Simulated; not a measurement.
A structure of PtS2 on CaF2-ML (PtS2 octahedral (1T); CaF2-ML a predicted or substrate-bound sheet, here free; layers strained to one cell) off equilibrium:

```yaml
crystal:
  lattice:
    - [3.59184, 0.00000, 0.00000]
    - [-1.79592, 3.11062, 0.00000]
    - [0.00000, 0.00000, 25.46000]
  atoms:
    - { symbol: F, position: [0.66667, 0.33333, 0.35350] }
    - { symbol: Ca, position: [0.00000, 0.00000, 0.39081] }
    - { symbol: F, position: [0.33333, 0.66667, 0.42812] }
    - { symbol: S, position: [0.33333, 0.66667, 0.54988] }
    - { symbol: Pt, position: [0.00000, 0.00000, 0.59819] }
    - { symbol: S, position: [0.66667, 0.33333, 0.64650] }
```

These are PBE+D3(BJ) (plane waves to 420 eV, PAW) values and carry that method's errors. Scalar-relativistic, without spin–orbit coupling. Its k-point mesh 9×9×1, Fermi–Dirac width 0.01 eV. A dipole correction is on.

### Question
What forces act on the atoms (eV/Å, in the order given)?

### Answer
```json
[
 {"atom": "F1", "Fx": "0.000", "Fy": "0.000", "Fz": "-0.073"},
 {"atom": "Ca2", "Fx": "0.000", "Fy": "0.000", "Fz": "0.061"},
 {"atom": "F3", "Fx": "0.000", "Fy": "0.000", "Fz": "-0.068"},
 {"atom": "S4", "Fx": "0.000", "Fy": "0.000", "Fz": "0.281"},
 {"atom": "Pt5", "Fx": "0.000", "Fy": "0.000", "Fz": "0.010"},
 {"atom": "S6", "Fx": "0.000", "Fy": "0.000", "Fz": "-0.211"}
]
```
